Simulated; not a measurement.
The parent structure is BeTe in the zinc blende structure (space group F-43m, No. 216).

```
CELL_PARAMETERS angstrom
      0.00000     2.80217     2.80217
      2.80217     0.00000     2.80217
      2.80217     2.80217     0.00000
ATOMIC_POSITIONS crystal
  Be 0.00000 0.00000 0.00000
  Te 0.25000 0.25000 0.25000
```

Cartesian axes are those of the cell as printed.

Computed with PBEsol, PAW, 420 eV (no SOC).

Before the change:

| Item | Value |
|---|---|
| Valence-band top at Γ | 0.00, 0.00, 0.00 eV |

Modification: uniaxial strain ε_zz = −2.00 %, all other strain components held at zero, atoms relaxed at fixed cell.

Task: How does this affect the valence-band top at Γ?

Result: The valence-band top at Γ (three highest levels, from the VBM) goes from 0.00, 0.00, 0.00 eV to 0.00, -0.11, -0.11 eV.

Task: How does this affect the hole mass?

Result: The hole mass is 0.20 mₑ along z, 0.31 mₑ across (at Γ).

With Te present, leaving out spin-orbit coupling can change the band edges. The levels and masses belong to the bands next to the band gap. Effective masses come from finite differences of ±0.01 Å⁻¹. No phonon test of stability was made.
